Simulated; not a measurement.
Native point defects in metastable 2H silicon carbide, C-rich limit (Δμ(C) = 0.00 eV, Δμ(Si) = -0.40 eV), Fermi level 1.20 eV above the valence-band maximum.

All values below come from PBE, PAW (plane waves to 420 eV). Set-up: 96-site cell; 2×2×2 shifted k-points; host gap 2.31 eV; charged states image-corrected; corrections pass 1 eV, so highly charged states may be off by several tenths; flagged in the runs: for some of the defects a doubtful potential alignment, a host whose relaxation on this sampling wasn't shown to rest, a strain field that reaches the edge of the cell. The labels of the C interstitials name their starting sites: all three relax to the same C–C split pair. Its neutral state at 6.37 eV has a moment of 2 μB, and the one at 6.45 eV is non-magnetic, a higher spin state and not another defect.

```json
[
 {"defect": "C interstitial [void with 1C3Si nearest]", "charge": "+2", "E_f at the VBM (eV)": "4.95"},
 {"defect": "C interstitial [void with 1C3Si nearest]", "charge": "+1", "E_f at the VBM (eV)": "5.30"},
 {"defect": "C interstitial [void with 1C3Si nearest]", "charge": "0", "E_f at the VBM (eV)": "6.45"},
 {"defect": "Si vacancy", "charge": "0", "E_f at the VBM (eV)": "7.24"},
 {"defect": "Si vacancy", "charge": "−1", "E_f at the VBM (eV)": "7.81"},
 {"defect": "Si vacancy", "charge": "−2", "E_f at the VBM (eV)": "9.35"},
 {"defect": "Si vacancy", "charge": "−3", "E_f at the VBM (eV)": "11.36"},
 {"defect": "C on the Si site", "charge": "0", "E_f at the VBM (eV)": "3.21"},
 {"defect": "C interstitial [void with 3C3Si nearest]", "charge": "+2", "E_f at the VBM (eV)": "4.96"},
 {"defect": "C interstitial [void with 3C3Si nearest]", "charge": "+1", "E_f at the VBM (eV)": "5.29"},
 {"defect": "C interstitial [void with 3C3Si nearest]", "charge": "0", "E_f at the VBM (eV)": "6.37"},
 {"defect": "C interstitial started as a split pair with C", "charge": "+2", "E_f at the VBM (eV)": "4.95"},
 {"defect": "C interstitial started as a split pair with C", "charge": "+1", "E_f at the VBM (eV)": "5.29"},
 {"defect": "C interstitial started as a split pair with C", "charge": "0", "E_f at the VBM (eV)": "6.37"},
 {"defect": "C interstitial started as a split pair with C", "charge": "−1", "E_f at the VBM (eV)": "8.10"},
 {"defect": "C interstitial started as a split pair with C", "charge": "−2", "E_f at the VBM (eV)": "10.24"}
]
```

Task: Which of these defects is cheapest at this Fermi level, each in its lowest charge state (E_f = E_f(VBM) + q E_F)?

Result: C on the Si site: q = 0, 3.21 + (0)(1.2) = 3.21 eV; C interstitial started as a split pair with C: q = 0, 6.37 + (0)(1.2) = 6.37 eV; C interstitial [void with 3C3Si nearest]: q = 0, 6.37 + (0)(1.2) = 6.37 eV; C interstitial [void with 1C3Si nearest]: q = 0, 6.45 + (0)(1.2) = 6.45 eV; Si vacancy: q = −1, 7.81 + (−1)(1.2) = 6.61 eV. Not listed: C vacancy, Si interstitial, Si interstitial started as a split pair with Si, Si on the C site. The cheapest of those listed is C on the Si site.
